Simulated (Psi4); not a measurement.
Psi4 1.11, WB97X/def2-svp: Sr(Br)(Cp) ([Br][Sr+].c1cc[cH-]c1), 12 atoms. The geometry is a generated start, not checked to be a minimum at this level.

```json
{
  "task": "energy",
  "method": "wb97x",
  "basis": "def2-svp",
  "memory": "3 GB",
  "maxiter": "100",
  "keys_of_the_molecule_block": "symmetry c1",
  "scf_type": "df (default)",
  "e_convergence": "1e-06 (default)",
  "d_convergence": "1e-06 (default)",
  "dft_radial_points": "75 (default)",
  "dft_spherical_points": "302 (default)",
  "effective_core_potentials": "those of the basis set, past Kr",
  "basis_functions": "150",
  "grid_points": "253880"
}
```

```xyz
12

Sr     1.0391     1.1769     0.7175
Br     2.6702     3.0362     1.8031
C      0.4997    -1.2111    -0.0130
C      0.3973    -0.4221    -1.1729
C     -0.6970     0.4458    -1.0137
C     -1.2726     0.1940     0.2461
C     -0.5328    -0.8313     0.8646
H      1.1355    -2.0809     0.1026
H      0.9504    -0.5792    -2.0922
H     -1.1342     1.0636    -1.7887
H     -2.2285     0.5720     0.5860
H     -0.8270    -1.3639     1.7606
```

With the defaults (diis = true, scf_initial_accelerator = adiis, damping_percentage = 0, guess = auto, which took SAD, diis_start = 1, diis_max_vecs = 10, level_shift = 0, level_shift_cutoff = 0.01) it converges in 8 SCF iterations. One run each on 2 threads, with these changes:
- scf_initial_accelerator = ediis
- diis_max_vecs = 6
- level_shift = 0.1, level_shift_cutoff = 0.001
- damping_percentage = 60
- guess = huckel
- diis_start = 4
- diis = false, scf_initial_accelerator = none, damping_percentage = 60
- guess = gwh
- guess = modhuckel

Q: Name the settings that don't reach the solution of the defaults.

A: No convergence: diis = false, scf_initial_accelerator = none, damping_percentage = 60 (the run ends without SCF convergence in 100 iterations). The rest reach the solution of the defaults.

| setting | SCF iterations | end |
|---|---|---|
| the defaults | 8 | same solution |
| scf_initial_accelerator = ediis | 8 | same solution |
| diis_max_vecs = 6 | 8 | same solution |
| level_shift = 0.1, level_shift_cutoff = 0.001 | 8 | same solution |
| guess = huckel | 9 | same solution |
| guess = modhuckel | 9 | same solution |
| diis_start = 4 | 10 | same solution |
| guess = gwh | 14 | same solution |
| damping_percentage = 60 | 66 | same solution |
| diis = false, scf_initial_accelerator = none, damping_percentage = 60 | 100 | no convergence |
